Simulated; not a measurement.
DFT, r2SCAN, plane waves, the program's default PAW files: Rb(PRh)2, supercell, atoms displaced (from the phase in space group 139, mp-1207113) (P8Rb4Rh8), 20 atoms. Basis and mesh were picked for this test and aren't claimed converged.

- cell: 14.86, 14.86, 7.43 Å; 149.5, 149.5, 43.7°
- distance to the nearest atom: 2.25 to 3.49 Å
- task: single point
- k mesh: 2×2×6
- hamiltonian.xc: r2scan
- kind of files: paw
- scf.occupations.method: fermi_dirac
- scf.occupations.width: 0.05 eV
- scf.initial_density.chi_scale: 0.1
- output.forces: true
- binding of workers (--pin): off
- k-point pools (--kpoint-pools): 1
- memory maximum (--max-ram): 8GiB
- accuracy: medium (default)
- basis.precision: auto (default)
- basis.xc_grid: 4 (default)
- scf.eigensolver.kind: auto (default)
- scf.convergence.dr2_threshold: 4.21869e-07 (default)
- scf.lower_state_search: light (default)
- k-points after symmetry: 16
- bands at the start: 126
- electrons: 212
- plane waves at Γ: 10719
- cutoff (eV): 500
- FFT grid: 60×60×60
- symmetry operations: 1

One run each.

All on 4 threads. Base settings, kept where nothing else is said: scf.mixing.algorithm = auto (default), scf.mixing.preconditioner = auto (default) (scf.mixing.beta, scf.mixing.ndim not set). The settings tried:
- scf.mixing.preconditioner = ldos
- the base settings
- scf.mixing.algorithm = msr1
- scf.mixing.preconditioner = kerker
- scf.mixing.algorithm = anderson
- scf.mixing.algorithm = broyden
- scf.mixing.preconditioner = local_kerker
- scf.mixing.preconditioner = kerker_dos
- scf.mixing.algorithm = broyden, scf.mixing.preconditioner = none
- scf.mixing.algorithm = broyden, scf.mixing.beta = 0.3
- scf.mixing.algorithm = broyden, scf.mixing.beta = 1
- scf.mixing.algorithm = broyden, scf.mixing.beta = 0.7
- scf.mixing.preconditioner = resta
- scf.mixing.algorithm = broyden, scf.mixing.beta = 0.1
- scf.mixing.algorithm = broyden, scf.mixing.preconditioner = kerker
- scf.mixing.preconditioner = none
- scf.mixing.algorithm = anderson, scf.mixing.ndim = 1

Q: Name the extremes by SCF iterations: fewest, most, and any that don't converge.

A: Fewest SCF iterations, with those close behind: scf.mixing.preconditioner = ldos (10); scf.mixing.preconditioner = local_kerker (12). Most among those that reach the base run's result: scf.mixing.algorithm = anderson, scf.mixing.ndim = 1 (49). All converged. In the base run the program took: scf.mixing.algorithm MSR1, scf.eigensolver.kind band_cg, --slots 4.

| setting | SCF iterations | applications of H to a band | end |
|---|---|---|---|
| scf.mixing.preconditioner = ldos | 10 | 50000 | converged |
| scf.mixing.preconditioner = local_kerker | 12 | 52287 | converged |
| scf.mixing.preconditioner = kerker_dos | 14 | 57065 | converged |
| scf.mixing.algorithm = broyden, scf.mixing.beta = 1 | 14 | 63894 | converged |
| the base settings | 15 | 57789 | converged |
| scf.mixing.algorithm = msr1 | 15 | 57789 | converged |
| scf.mixing.algorithm = broyden | 15 | 63622 | converged |
| scf.mixing.algorithm = anderson | 15 | 62852 | converged |
| scf.mixing.preconditioner = kerker | 15 | 57789 | converged |
| scf.mixing.algorithm = broyden, scf.mixing.preconditioner = kerker | 15 | 63622 | converged |
| scf.mixing.algorithm = broyden, scf.mixing.beta = 0.7 | 15 | 65245 | converged |
| scf.mixing.preconditioner = none | 16 | 71132 | converged |
| scf.mixing.preconditioner = resta | 16 | 71132 | converged |
| scf.mixing.algorithm = broyden, scf.mixing.beta = 0.3 | 16 | 67232 | converged |
| scf.mixing.algorithm = broyden, scf.mixing.preconditioner = none | 18 | 75842 | converged |
| scf.mixing.algorithm = broyden, scf.mixing.beta = 0.1 | 26 | 90207 | converged |
| scf.mixing.algorithm = anderson, scf.mixing.ndim = 1 | 49 | 118128 | converged |

7 planned settings were not run, for want of time.

Keys are those of the program.
